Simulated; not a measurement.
Band offsets of MgS against AlP

Offsets in eV, MgS less AlP, by the potential line-up in superlattices of n layers of AlP and m of MgS; lattices are PBE's; HSE06 edges stand on the PBE line-up; where a layer carries a field, the mean of both interfaces. Materials are held in the type named, stable or not.

Values marked by level come from PBE (plane waves to 420 eV, PAW); HSE06 (plane waves to 420 eV, PAW). Geometries and values that name no level are of the first. No spin–orbit coupling; PBE gaps are too small against experiment. HSE06 ran on meshes of its own (5×3×3, 3×3×5); its edges and gaps are taken over the mesh and over extra points off it, mostly where PBE has its edges.

```json
[
 {"type and plane": "(1) wurtzite (10-10)", "in-plane lattice": "AlP", "n/m": "4/4", "interfaces": "plain", "ΔEv PBE": "-1.52", "ΔEc PBE": "–", "ΔEv HSE06": "-1.78", "ΔEc HSE06": "–"},
 {"type and plane": "(2) wurtzite (10-10)", "in-plane lattice": "MgS", "n/m": "4/4", "interfaces": "plain", "ΔEv PBE": "-1.66", "ΔEc PBE": "–", "ΔEv HSE06": "-1.94", "ΔEc HSE06": "–"},
 {"type and plane": "(3) wurtzite (11-20)", "in-plane lattice": "AlP", "n/m": "7/7", "interfaces": "plain", "ΔEv PBE": "-1.59", "ΔEc PBE": "–", "ΔEv HSE06": "-1.85", "ΔEc HSE06": "–"},
 {"type and plane": "(4) wurtzite (11-20)", "in-plane lattice": "MgS", "n/m": "7/7", "interfaces": "plain", "ΔEv PBE": "…", "ΔEc PBE": "–", "ΔEv HSE06": "…", "ΔEc HSE06": "–"}
]
```

Task: Some entries are withheld; supply them.

Result: 
- (4) wurtzite (11-20), ΔEv PBE: -1.72
- (4) wurtzite (11-20), ΔEv HSE06: -1.99
